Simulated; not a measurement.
A structure of Sb2Te3 on MgI2 (MgI2 octahedral (1T); facing Te atop I, which symmetry holds and which is mostly a maximum against sliding; layers strained to one cell) off equilibrium:

```xyz
8
Lattice="4.1333 0.0000 0.0000 -2.0667 3.5795 0.0000 0.0000 0.0000 31.9000" Properties=species:S:1:pos:R:3 pbc="T T T"
I      2.0667     1.1932     9.0000
Mg     0.0000     0.0000    10.7000
I      0.0000     2.3864    12.4000
Te     0.0000     2.3864    15.5000
Sb     2.0667     1.1932    17.2000
Te     0.0000     0.0000    19.2000
Sb     0.0000     2.3864    21.2000
Te     2.0667     1.1932    22.9000
```

Level of theory: PBE+D3(BJ) (plane waves to 420 eV, PAW). Scalar-relativistic, without spin–orbit coupling. Its k-point mesh 9×9×1, Fermi–Dirac width 0.01 eV. A dipole correction is on.

**Question.** What forces act on the atoms (eV/Å, in the order given)?

**Answer.** 
```json
[
 {"atom": "I1", "Fx": "0.000", "Fy": "0.000", "Fz": "0.084"},
 {"atom": "Mg2", "Fx": "0.000", "Fy": "0.000", "Fz": "-0.161"},
 {"atom": "I3", "Fx": "0.000", "Fy": "0.000", "Fz": "-1.488"},
 {"atom": "Te4", "Fx": "0.000", "Fy": "0.000", "Fz": "0.817"},
 {"atom": "Sb5", "Fx": "0.000", "Fy": "0.000", "Fz": "0.609"},
 {"atom": "Te6", "Fx": "0.000", "Fy": "0.000", "Fz": "-0.016"},
 {"atom": "Sb7", "Fx": "0.000", "Fy": "0.000", "Fz": "-0.313"},
 {"atom": "Te8", "Fx": "0.000", "Fy": "0.000", "Fz": "0.469"}
]
```
